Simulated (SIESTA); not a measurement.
# Relaxation of cell and atoms of MgF2 (P4_2/mnm, 6 atoms in the cell) at several settings

```
MgF2
1.0
    4.64381     0.00000     0.00000
    0.00000     4.64381     0.00000
    0.00000     0.00000     3.06668
Mg F
2 4
Direct
  0.50000   0.50000   0.50000
  0.00000   0.00000   0.00000
  0.69708   0.69708   0.00000
  0.30292   0.30292   0.00000
  0.80292   0.19708   0.50000
  0.19708   0.80292   0.50000
```

Base: SIESTA with GGA PBE, numerical atomic orbitals DZP, PseudoDojo PBE standard norm-conserving potentials (rewritten from UPF to PSML). Its settings: XC.functional = GGA; XC.authors = PBE; potentials = PseudoDojo PBE standard; PAO.BasisSize = DZP; PAO.EnergyShift = 0.005 Ry; MeshCutoff = 400 Ry; kgrid.MonkhorstPack = 6 6 9; OccupationFunction = FD; ElectronicTemperature = 10 K; MaxSCFIterations = 150; SCF.Mixer.Method = Pulay; SCF.Mixer.Weight = 0.2; SCF.Mixer.History = 6; SCF.DM.Tolerance = 1.0E-04. Starting volume 11.02 Å³ per atom.

Each line gives the change from the base single point and the result:

- MeshCutoff: 400 Ry → 240 Ry; MD.TypeOfRun: default → Broyden; MD.Steps: default → 40; MD.MaxForceTol: default → 0.02 eV/Ang; MD.VariableCell: default → true; MD.MaxStressTol: default → 0.05 GPa: pressure 0.01 GPa; largest force (vector length) 0.002 eV/Å; final cell a = 4.6778 Å, b = 4.6778 Å, c = 3.1241 Å, α = 90.00°, β = 90.00°, γ = 90.00°; final volume per atom 11.39 Å³; relaxation steps 8; free energy against the base single point -7.8 meV/atom.
- MD.TypeOfRun: default → Broyden; MD.Steps: default → 40; MD.MaxForceTol: default → 0.02 eV/Ang; MD.VariableCell: default → true; MD.MaxStressTol: default → 0.05 GPa; Target.Pressure: default → -2 GPa: pressure -1.97 GPa; final cell a = 4.715 Å, b = 4.715 Å, c = 3.143 Å, α = 90.00°, β = 90.00°, γ = 90.00°; final volume per atom 11.65 Å³; relaxation steps 10; free energy against the base single point -2.8 meV/atom.
- MeshCutoff: 400 Ry → 560 Ry; MD.TypeOfRun: default → Broyden; MD.Steps: default → 40; MD.MaxForceTol: default → 0.02 eV/Ang; MD.VariableCell: default → true; MD.MaxStressTol: default → 0.05 GPa: pressure -0.01 GPa; final cell a = b = 4.677 Å, c = 3.122 Å, α = β = γ = 90.00°; final volume per atom 11.38 Å³; relaxation steps 11; free energy against the base single point -3.7 meV/atom.

The starting cell comes from a database of computed structures (which also holds hypothetical and non-ambient phases and stackings), without a prior relaxation at this level. Its lattice was rescaled by a random factor within 2.5 % of one. Values carry the incompleteness of an atom-centred basis. Where MeshCutoff differs from the base, the energy difference mixes the gain from relaxation with the shift from the mesh: the runs at 240 Ry and 560 Ry end in nearly the same cell, yet give -7.8 and -3.7 meV/atom, so the larger value isn't a gain from relaxation alone.
